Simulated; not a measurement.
Band offsets of InP less GaSb at a (001) junction, both in the zinc blende type on the lattice of InP, plain interfaces, from a 6/6 superlattice relaxed at PBE. Every level ran on that geometry; hybrids on coarser meshes.

Levels used, each named beside its values: PBE (plane waves to 420 eV, PAW); HSE06 (plane waves to 420 eV, PAW); HSE06 with spin-orbit coupling (plane waves to 420 eV, PAW). Geometries and values that name no level are of the first. Values not marked SOC have no spin–orbit coupling. Its k-point mesh 7×7×1, Fermi–Dirac width 0.01 eV. HSE06 ran on meshes of its own (5×5×3, 5×5×4, 4×4×1, 4×4×3); its edges and gaps are taken over the mesh and over extra points off it, mostly where PBE has its edges.

```csv
level,valence offset (eV),conduction offset (eV),alignment
HSE06,-1.04,-0.49,–
HSE06+SOC,-1.23,-0.48,type III
```

The type III label is marginal: InP's conduction edge falls only slightly below GaSb's valence edge. HSE06 gives InP a gap of 1.18 eV here (without SOC), less than the measured one, and the meshes are coarse, so a real junction may well be staggered (type II).

**Question.** Why is there no PBE row?

**Answer.** PBE closes the gap, or all but closes it, in a layer or in the superlattice, so band counts don't tell its edges and its line-up can't be trusted.
